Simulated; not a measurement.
Step 7 of a relaxation of a melt-quenched model of amorphous Si$_{30}$N$_{40}$Mo. It is a model cell: composition and starting density were chosen by hand, and all elements were melted together.

```yaml
crystal:
  lattice:
    - [9.05687, 0.04494, -0.36721]
    - [0.04494, 9.54377, 0.10625]
    - [-0.36721, 0.10625, 9.33751]
  atoms:
    - { symbol: Si, position: [0.01679, 0.42693, 0.36339] }
    - { symbol: Si, position: [0.95785, 0.18364, 0.41381] }
    - { symbol: Si, position: [0.94310, 0.80643, 0.98825] }
    - { symbol: Si, position: [0.94307, 0.91811, 0.41263] }
    - { symbol: Si, position: [0.42807, 0.47457, 0.59382] }
    - { symbol: Si, position: [0.28685, 0.76148, 0.05527] }
    - { symbol: Si, position: [0.60728, 0.52622, 0.90219] }
    - { symbol: Si, position: [0.94838, 0.49762, 0.86758] }
    - { symbol: Si, position: [0.62726, 0.21371, 0.44418] }
    - { symbol: Si, position: [0.66039, 0.78072, 0.11420] }
    - { symbol: Si, position: [0.42832, 0.23094, 0.69621] }
    - { symbol: Si, position: [0.83197, 0.41539, 0.57670] }
    - { symbol: Si, position: [0.12772, 0.33822, 0.67031] }
    - { symbol: Si, position: [0.12831, 0.74810, 0.78119] }
    - { symbol: Si, position: [0.24010, 0.72394, 0.47281] }
    - { symbol: Si, position: [0.44345, 0.96765, 0.57413] }
    - { symbol: Si, position: [0.14704, 0.05612, 0.65786] }
    - { symbol: Si, position: [0.98514, 0.26120, 0.08847] }
    - { symbol: Si, position: [0.95968, 0.67597, 0.52565] }
    - { symbol: Si, position: [0.72482, 0.92587, 0.62519] }
    - { symbol: Si, position: [0.47524, 0.72933, 0.81141] }
    - { symbol: Si, position: [0.21461, 0.45737, 0.12809] }
    - { symbol: Si, position: [0.51236, 0.34361, 0.18114] }
    - { symbol: Si, position: [0.63331, 0.00539, 0.86628] }
    - { symbol: Si, position: [0.01645, 0.68538, 0.21549] }
    - { symbol: Si, position: [0.43032, 0.91852, 0.28598] }
    - { symbol: Si, position: [0.27128, 0.11007, 0.16223] }
    - { symbol: Si, position: [0.47040, 0.60102, 0.29284] }
    - { symbol: Si, position: [0.72997, 0.08644, 0.16445] }
    - { symbol: Si, position: [0.68284, 0.28717, 0.92604] }
    - { symbol: N, position: [0.55148, 0.77079, 0.26292] }
    - { symbol: N, position: [0.34845, 0.86878, 0.45047] }
    - { symbol: N, position: [0.13884, 0.68085, 0.61618] }
    - { symbol: N, position: [0.80648, 0.24941, 0.50541] }
    - { symbol: N, position: [0.51516, 0.31250, 0.55432] }
    - { symbol: N, position: [0.09783, 0.11614, 0.07061] }
    - { symbol: N, position: [0.10725, 0.76685, 0.08915] }
    - { symbol: N, position: [0.08327, 0.18643, 0.75832] }
    - { symbol: N, position: [0.76665, 0.43846, 0.86140] }
    - { symbol: N, position: [0.31204, 0.37688, 0.70633] }
    - { symbol: N, position: [0.09798, 0.92502, 0.77140] }
    - { symbol: N, position: [0.05367, 0.03864, 0.49307] }
    - { symbol: N, position: [0.88540, 0.53414, 0.44021] }
    - { symbol: N, position: [0.34571, 0.59957, 0.13407] }
    - { symbol: N, position: [0.36713, 0.59004, 0.45141] }
    - { symbol: N, position: [0.85381, 0.03001, 0.29734] }
    - { symbol: N, position: [0.84437, 0.72838, 0.13229] }
    - { symbol: N, position: [0.95292, 0.29248, 0.25948] }
    - { symbol: N, position: [0.98394, 0.44920, 0.69997] }
    - { symbol: N, position: [0.57687, 0.45946, 0.30146] }
    - { symbol: N, position: [0.30227, 0.74481, 0.87062] }
    - { symbol: N, position: [0.64984, 0.95713, 0.04817] }
    - { symbol: N, position: [0.55865, 0.38805, 0.00854] }
    - { symbol: N, position: [0.84001, 0.82032, 0.53659] }
    - { symbol: N, position: [0.05211, 0.76784, 0.37873] }
    - { symbol: N, position: [0.51651, 0.57558, 0.73099] }
    - { symbol: N, position: [0.09414, 0.31249, 0.49027] }
    - { symbol: N, position: [0.31910, 0.30008, 0.16226] }
    - { symbol: N, position: [0.60427, 0.03433, 0.51229] }
    - { symbol: N, position: [0.81435, 0.18681, 0.02344] }
    - { symbol: N, position: [0.54783, 0.87948, 0.72603] }
    - { symbol: N, position: [0.05733, 0.41217, 0.00499] }
    - { symbol: N, position: [0.97117, 0.67878, 0.85327] }
    - { symbol: N, position: [0.10933, 0.53184, 0.25848] }
    - { symbol: N, position: [0.33987, 0.92970, 0.11919] }
    - { symbol: N, position: [0.60525, 0.18996, 0.25112] }
    - { symbol: N, position: [0.59596, 0.69334, 0.96184] }
    - { symbol: N, position: [0.56289, 0.17301, 0.83132] }
    - { symbol: N, position: [0.33313, 0.08328, 0.64619] }
    - { symbol: N, position: [0.79499, 0.00035, 0.77982] }
    - { symbol: Mo, position: [0.98464, 0.04700, 0.88988] }
```

These are PBE, scalar-relativistic without spin-orbit coupling (plane waves to 420 eV, PAW) values and carry that method's errors. Sampling: the zone centre alone; Fermi-Dirac width 0.02 eV; no spin polarisation.

Problem. List the forces that the calculation returns.

Solution. 
| atom | Fx | Fy | Fz |
|---|---|---|---|
| Si1 | 0.07 | -0.12 | -0.02 |
| Si2 | 0.03 | -0.02 | -0.07 |
| Si3 | -0.06 | 0.10 | 0.01 |
| Si4 | 0.02 | -0.03 | 0.00 |
| Si5 | -0.02 | 0.00 | -0.02 |
| Si6 | -0.03 | 0.05 | -0.03 |
| Si7 | 0.01 | 0.03 | 0.06 |
| Si8 | -0.03 | 0.07 | 0.01 |
| Si9 | -0.05 | -0.06 | -0.07 |
| Si10 | 0.00 | 0.01 | 0.02 |
| Si11 | 0.02 | -0.02 | -0.05 |
| Si12 | 0.13 | -0.02 | 0.02 |
| Si13 | -0.06 | -0.04 | 0.06 |
| Si14 | -0.01 | -0.03 | 0.05 |
| Si15 | 0.02 | -0.10 | -0.04 |
| Si16 | 0.07 | 0.04 | -0.07 |
| Si17 | 0.01 | 0.00 | -0.01 |
| Si18 | -0.03 | 0.12 | 0.08 |
| Si19 | -0.01 | 0.10 | -0.04 |
| Si20 | 0.01 | -0.01 | -0.07 |
| Si21 | -0.05 | 0.06 | 0.03 |
| Si22 | 0.04 | 0.02 | -0.03 |
| Si23 | 0.05 | -0.11 | 0.08 |
| Si24 | -0.01 | 0.01 | 0.01 |
| Si25 | 0.01 | -0.06 | -0.02 |
| Si26 | -0.06 | 0.24 | 0.09 |
| Si27 | 0.24 | -0.17 | 0.30 |
| Si28 | -0.05 | -0.03 | 0.01 |
| Si29 | -0.12 | 0.06 | 0.05 |
| Si30 | 0.04 | 0.07 | 0.03 |
| N31 | -0.01 | 0.07 | -0.02 |
| N32 | -0.08 | -0.06 | 0.00 |
| N33 | -0.01 | -0.04 | -0.06 |
| N34 | -0.05 | 0.02 | 0.03 |
| N35 | 0.01 | 0.00 | 0.00 |
| N36 | -0.15 | -0.04 | -0.09 |
| N37 | 0.09 | -0.07 | -0.02 |
| N38 | 0.14 | 0.16 | -0.18 |
| N39 | -0.01 | -0.03 | -0.09 |
| N40 | 0.00 | -0.02 | 0.01 |
| N41 | -0.03 | 0.05 | 0.04 |
| N42 | 0.03 | 0.02 | 0.05 |
| N43 | -0.01 | -0.01 | 0.07 |
| N44 | -0.04 | 0.00 | -0.02 |
| N45 | -0.02 | 0.05 | 0.01 |
| N46 | 0.01 | 0.05 | 0.04 |
| N47 | -0.04 | -0.03 | 0.01 |
| N48 | 0.02 | 0.05 | -0.04 |
| N49 | -0.01 | -0.09 | 0.01 |
| N50 | -0.02 | 0.04 | -0.02 |
| N51 | 0.04 | -0.09 | -0.07 |
| N52 | 0.00 | -0.03 | -0.04 |
| N53 | 0.01 | 0.01 | 0.00 |
| N54 | 0.00 | 0.00 | 0.00 |
| N55 | 0.00 | -0.03 | 0.06 |
| N56 | 0.04 | 0.02 | 0.01 |
| N57 | -0.08 | 0.09 | -0.06 |
| N58 | -0.02 | 0.02 | -0.03 |
| N59 | -0.01 | 0.03 | 0.08 |
| N60 | 0.05 | -0.05 | -0.05 |
| N61 | -0.02 | 0.00 | 0.02 |
| N62 | 0.02 | -0.06 | 0.07 |
| N63 | -0.03 | -0.06 | -0.05 |
| N64 | 0.00 | 0.02 | 0.06 |
| N65 | 0.00 | -0.09 | -0.13 |
| N66 | 0.05 | 0.10 | -0.06 |
| N67 | -0.03 | -0.01 | -0.04 |
| N68 | 0.02 | -0.06 | 0.02 |
| N69 | 0.01 | 0.03 | -0.01 |
| N70 | -0.05 | 0.03 | 0.01 |
| Mo71 | 0.03 | -0.14 | 0.09 |
(forces in eV/Å)
